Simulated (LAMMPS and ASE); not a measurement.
Interatomic potentials scored against PBE on 5 thermal frames of Mo (bcc), 54 atoms, from DFT MD at 1810 K and 0 GPa (started from the crystal; by its diffusion the run was solid).

Reference: DFT, PBE, plane waves, the unnamed code's default PAW set, run with the unnamed code at one k-point, whose own sampling error enters the misses (most for metals); rms force 1.36 eV/Å, static pressure -0.5 GPa, which carries the basis error of a finite cutoff. Potentials ran in LAMMPS and ASE. The MPtrj networks were trained on PBE and PBE+U, and their training set holds relaxations of crystals, many of these compositions among them. Potentials trained on another functional, or fitted to measurement, also carry the gap between that and the reference.

- CHGNet r2SCAN: CHGNet transfer-learned on r2SCAN data
- SNAP Mo_Zuo_JPCA2020.quadratic.snap: classical MD, LAMMPS pair style snap, file Mo_Zuo_JPCA2020.quadratic.snap
- MEAM library.meam-Mo: classical MD, LAMMPS pair style meam, file library.meam (library.meam-Mo)
- MoS.rebomos: classical MD, LAMMPS pair style rebomos, file MoS.rebomos (outside the ground it was made for)
- MEAM MoCoNiVFeAlCr_2nn.meam: classical MD, LAMMPS pair style meam, file MoCoNiVFeAlCr_2nn.meam
- SevenNet-l3i5: SevenNet-l3i5, trained on MPtrj
- SNAP Mo_Zuo_JPCA2020.snap: classical MD, LAMMPS pair style snap, file Mo_Zuo_JPCA2020.snap
- SevenNet-0: SevenNet-0, trained on MPtrj
- fitted Lennard-Jones: Lennard-Jones 12-6 pair potential, with sigma and epsilon fitted to these very forces
- CHGNet 0.3.0: CHGNet 0.3.0, trained on MPtrj (PBE and PBE+U)
- SNAP Mo_Chen_PRM2017.snap: classical MD, LAMMPS pair style snap, file Mo_Chen_PRM2017.snap

```csv
potential,force RMSE (eV/Å),RMSE over rms force,force correlation,relative energy RMSE (meV/atom),static pressure miss (GPa)
CHGNet r2SCAN,0.96,0.70,?,12,-6.8
SNAP Mo_Zuo_JPCA2020.quadratic.snap,0.26,0.19,0.99,3.8,+3.8
MEAM library.meam-Mo,1.2,0.91,0.83,14,+0.8
MoS.rebomos,1.1,0.81,0.94,22,?
MEAM MoCoNiVFeAlCr_2nn.meam,2.0,1.48,0.90,25,+4.2
SevenNet-l3i5,0.48,0.35,?,4.7,-0.8
SNAP Mo_Zuo_JPCA2020.snap,0.35,0.26,?,6.8,-0.8
SevenNet-0,0.61,0.45,?,8.3,+2.3
fitted Lennard-Jones,0.74,0.54,0.84,5.7,+5.1
CHGNet 0.3.0,0.67,0.49,0.97,6.8,-1.2
SNAP Mo_Chen_PRM2017.snap,0.40,0.29,0.97,6.3,+1.2
```

### Question
What belongs in the gaps?

### Answer

- SNAP Mo_Zuo_JPCA2020.snap, force correlation: 0.98
- MoS.rebomos, static pressure miss (GPa): -4.3
- SevenNet-0, force correlation: 0.93
- SevenNet-l3i5, force correlation: 0.96
- CHGNet r2SCAN, force correlation: 0.97
